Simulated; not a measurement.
Chalcopyrite LiInTe₂ was calculated with PBEsol (PAW).

Run with plane-wave cutoff 520 eV, 8×8×8 k mesh, Fermi–Dirac smearing 0.01 eV, scalar-relativistic PAW data made under PBE.

Shape and atoms are relaxed at each volume.

Pressure at four volumes; x = ln(V/32.391 Å³). One pressure is withheld.

```csv
V (Å³/atom),x,P (GPa)
31.096,-0.0408,?
31.743,-0.0202,0.545
32.391,0.0000,0.000
33.687,0.0392,-0.925
```

Q: Pass a parabola P(x) through the three rows shown, estimate the bulk modulus and its pressure derivative near zero pressure, and predict the withheld pressure.

A: Slopes between the rows: (0.000 − (0.545))/(0.0000 − (-0.0202)) = -26.98 and (-0.925 − (0.000))/(0.0392 − (0.0000)) = -23.60 GPa. Their difference over the span 0.0594 is c = 3.38/0.0594 = 56.9 GPa, so P(x) = 0.545 + (-26.98)(x − (-0.0202)) + 56.9 (x − (-0.0202))(x − (0.0000)). At the middle row B = −dP/dx = −[-26.98 + 56.9 × 0.0202] = 25.8 GPa, and B′ = dB/dP = 2c/B = 4.4. At x = -0.0408 the parabola gives 1.149 GPa; the run gives 1.157 GPa. The Birch–Murnaghan fit to the energies at all volumes has B0 = 25.8 GPa and B′ = 4.6.

Note: the bulk modulus comes from volumes at which shape and atoms were relaxed.

Spin–orbit coupling is not included.
